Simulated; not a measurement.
AlB2-type AlB2, treated with rVV10 (plane waves, PAW).

Run with plane-wave cutoff 520 eV, 24×24×18 k mesh (along the axes of the cell as run), Fermi–Dirac smearing 0.05 eV, scalar-relativistic PAW data made under PBE.

The cell is scaled about its equilibrium volume:

Shape and atoms are relaxed at each volume.

| V (Å³/atom) | P (GPa) | c (Å) | a (Å) |
|---|---|---|---|
| 8.248 | 7.64 | 3.232 | 2.973 |
| 8.420 | 3.62 | 3.264 | 2.989 |
| 8.592 | 0.00 | 3.295 | 3.005 |
| 8.763 | -3.28 | 3.326 | 3.021 |
| 8.935 | -6.23 | 3.358 | 3.036 |

Note: the bulk modulus comes from volumes at which shape and atoms were relaxed.
